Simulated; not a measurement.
## Stacking variants in PbI2

Base system: PbI$_{2}$ in the CdI2 type structure (space group P-3m1, No. 164; a = 4.560 Å, c = 7.054 Å).

Each stacking is fully relaxed; a/√3 is a third of the long diagonal of a hexagonal layer's cell, and shifts in brackets are in units of the in-plane vectors.

Calculations: r2SCAN+rVV10 (PAW; 500 eV plane waves; no spin-orbit coupling).

Notes on the quantities. gap character: in this cell's own zone, which can be folded; energy relative to the base: σ→0.

```csv
variant,gap character,band gap,shortest interatomic distance,energy relative to the base
base,–,2.58 eV,3.236 Å,0 meV/atom
"two layers a cell, second turned by 180° and not shifted, start P6_3/mmc","indirect, K–Γ (75 % along) → Γ",2.68 eV,3.234 Å,+30 meV/atom
"one layer a cell, next layer shifted by a/√3 the other way, start R-3m","indirect, T–H₂ (27 % along) → T",2.68 eV,3.234 Å,+29 meV/atom
"two layers a cell, second turned by 180° and shifted by a/√3 one way, start P6_3mc",direct at Γ,2.59 eV,3.236 Å,0 meV/atom
"two layers a cell, second shifted by a/√3 one way, start P-3m1","indirect, K–Γ (83 % along) → Γ",2.69 eV,3.234 Å,+15 meV/atom
"one layer a cell, next layer shifted by a/√3 one way, start R-3m",direct at T,2.60 eV,3.236 Å,+1 meV/atom
```

With I and Pb present, leaving out spin-orbit coupling can change the band edges. No phonon test of stability was made. k-point labels follow each cell's own Brillouin zone.
